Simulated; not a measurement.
# Effect of x(In) = 0.5, 12 atoms, Cm (arrangement B) on GaN

The parent structure is GaN in the wurtzite structure (space group P6_3mc, No. 186; a = 3.183 Å, c = 5.185 Å).

The other end (x = 1) is InN in the wurtzite structure (space group P6_3mc, No. 186): 15.47 Å³/atom, gap zero.

One thing is altered: In replaces 50.0 % of the Ga, ordered in a cell of 12 atoms (starting symmetry Cm) and fully relaxed.

The values are results of PBEsol, PAW, 420 eV (without spin-orbit coupling), not measurements. Γ-centred 10×10×5 mesh, Fermi–Dirac width 0.05 eV, for the changed cell.

```csv
quantity,base,changed,shift
volume per atom,11.37 Å³,13.33 Å³,+1.96 Å³
density,6.11 g/cm³,6.62 g/cm³,+0.51 g/cm³
band gap,1.88 eV,0.43 eV,-1.442 eV
"gap character (in this cell's own zone, which can be folded)",direct at Γ,direct at Γ,–
"valence-band top at Γ (three highest levels, from the VBM)","0.00, 0.00, -0.04 eV","0.00, -0.09, -0.19 eV",–
mixing energy (to 0.01 eV only: unlike meshes or grids),–,+0.05 eV/atom,–
mean first-shell distances,–,"Ga–N 1.979 Å (end compound 1.946 Å), In–N 2.134 Å (end compound 2.156 Å)",–
```

These are small ordered cells, not random alloys; other orderings at the same x differ. Whether these cells are dynamically stable was not tested. The final runs are not spin-polarised. A zero or small gap of InN can be the functional's error rather than a property of the material. Labels are those of the standard path for the cell's own space group.
